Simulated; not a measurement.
The parent structure is Yb in the fcc (Cu type) structure (space group Fm-3m, No. 225; a = 5.068 Å).

Computed with plane-wave PAW DFT at the PBEsol level (unnamed code 420 eV), no spin-orbit coupling.

For the base:

```
Quantity                Value
-------------------  --------
Lattice parameter a  506.8 pm
Band gap                 zero
```

Perturbation: a negative pressure, −1 GPa.

Task: How does this affect the lattice parameter a?

Result: The lattice parameter a increases by 8.9 pm, from 506.8 pm to 515.7 pm.

Task: How does this affect the band gap?

Result: The band gap stays zero.

The state of the 4f shell was not checked for lower solutions. Load acts through the strain it causes; cell and atoms are relaxed under it. Stability against distortions was not tested. Starting moments died away, wholly or in part, for the base; another magnetic solution may exist. The final runs are not spin-polarised.
